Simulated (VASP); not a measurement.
# IrO2: transverse stress against strain

IrO2 (rutile, P4_2/mnm, 10.960 Å³/atom and stress up to 0.28 GPa in the relaxed cell, c along z) under a strain ε along c (axis z), the other axes held. PBE in VASP (plane waves, PAW), 600 eV, 10×10×14 Γ-centred mesh, Methfessel-Paxton smearing 0.10 eV; ions are relaxed, or left where forces stay under 0.02 eV/Å, within the symmetry of each cell. Stress is positive for a compressed cell.

Here s stands for strain and y for stress xx.

| strain (%) | stress xx (GPa) |
|---|---|
| -2.50 | ? |
| -1.50 | 2.81 |
| -1.00 | 1.72 |
| 0.00 | -0.28 |
| 0.50 | -1.24 |
| 1.50 | -2.97 |

Taking a straight line for y over the 5 complete rows: Means: s -0.10000, y 0.008. About the means, the sum of products is -11.006 and the sum of squares of s is 5.7000; the slope is their ratio. Least squares gives y = -0.185 - 1.9309·s. Residuals (row less fit): 0.099, -0.026, -0.095, -0.090, 0.111; standard error 0.115 (degrees of freedom: 3). The slope gives the elastic constant C13 = about 190 GPa.

**Question.** Predict the withheld y at s = -2.50 from the fit, and compare with the calculation.

**Answer.** y = -0.185 - 1.9309 × (-2.5) = 4.642 GPa. The calculation gives 5.15 GPa, 0.508 GPa above the prediction (6.3 % of the range of y in the table). The row lies outside the fitted rows, so this is an extrapolation. From the scatter of the fitted rows alone, a prediction at this place has a standard error of 0.171 GPa, so the miss is 3.0 times that.

A polynomial of degree 2 through the 9 other runs of the series gives 5.12 there, so most of the miss is curvature that the fit leaves out. In a metal these values are sensitive to mesh and smearing; energies are taken to zero smearing, stresses follow the free energy. The runs aren't spin-polarised. Spin-orbit coupling is left out, which can shift these values for the heavy elements here. Rows are the converged runs of the series near zero and its far end, less any whose ions stayed unrelaxed beside relaxed ones; series whose fitted rows scatter by over a few per cent of the range, as at a crossing or softening among them, aren't shown in this form. Most that stay on the fit to the last digits aren't either.
